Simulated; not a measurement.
Sn interstitial in graphite

Level of theory: PBE-D3(BJ), PAW (plane waves to 420 eV). Details: 64-site cell; 3×3×4 Γ-centred k-points; start: void with 7C nearest; no spin–orbit coupling; cell held at the host's lattice and only two layers (6.75 Å) thick, so the layers can't spread apart freely around the Sn atom and its images along c are close, which can raise E_f well above that of a lone interstitial; relaxed from one start, so a lower configuration may exist.

Neighbours after relaxation, in Å: of the Sn atom: C 2.28 (the nearest), with further C from 2.50.

Formation energies E_f are those of the neutral cell. Chemical conditions: host crystal and elements as references (Δμ(Sn) = 0.00 eV; Sn taken from its element, since no compound that bounds it was computed at this level; only phases computed here count, gases as isolated molecules at 0 K). Reference phases: Sn: beta tin.

The name describes the start; the neighbours show where the atoms ended.

```tsv
charge	moment (μB)	point group	largest move off a lattice site (Å)	E_f, host crystal and elements as references (eV)
0	not spin-polarised	C3v	0.58	6.77
```

Point groups are those of the whole cell at tolerances of 0.03 and 0.1 Å ("near" where only the looser one holds); none is given for unsettled states.
